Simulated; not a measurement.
# MgS, response to strain

Base system: MgS in the rock salt structure (space group Fm-3m, No. 225; a = 5.230 Å). Axes: x, y, z lie along the cube axes.

Strains are applied to the cell and any free atomic positions relax; under biaxial strain the out-of-plane vector relaxes too.

Calculations: PBE (plane waves to 420 eV, PAW, no spin-orbit coupling).

Notes on the quantities. in-plane stress: mean in-plane stress (compression positive).

| case | in-plane stress | band gap | gap character |
|---|---|---|---|
| base | – | 2.76 eV | – |
| biaxial strain −3.00 %, plane normal [001], relaxed out of plane | +5.7 GPa | 2.65 eV | indirect, Γ → X |
| biaxial strain −2.50 %, plane normal [001], relaxed out of plane | +4.6 GPa | 2.67 eV | indirect, Γ → X |
| biaxial strain −2.00 %, plane normal [001], relaxed out of plane | +3.5 GPa | 2.68 eV | indirect, Γ → X |
| biaxial strain −1.50 %, plane normal [001], relaxed out of plane | +2.6 GPa | 2.70 eV | indirect, Γ → X |
| biaxial strain −1.00 %, plane normal [001], relaxed out of plane | +1.7 GPa | 2.72 eV | indirect, Γ → X |
| biaxial strain −0.50 %, plane normal [001], relaxed out of plane | ? | ? | indirect, Γ → X |
| biaxial strain +0.50 %, plane normal [001], relaxed out of plane | -0.7 GPa | 2.71 eV | indirect, Γ → M |
| biaxial strain +1.00 %, plane normal [001], relaxed out of plane | -1.5 GPa | 2.66 eV | indirect, Γ → M |
| biaxial strain +2.50 %, plane normal [001], relaxed out of plane | -3.3 GPa | 2.52 eV | indirect, Γ → M |

**Question.** What belongs in the blanks?

**Answer.** 
- biaxial strain −0.50 %, plane normal [001], relaxed out of plane, in-plane stress: +0.8 GPa
- biaxial strain −0.50 %, plane normal [001], relaxed out of plane, band gap: 2.74 eV

Whether these cells are dynamically stable was not tested. k-point labels follow each cell's own Brillouin zone.

The program is a quantum-chemistry and plane-wave code.
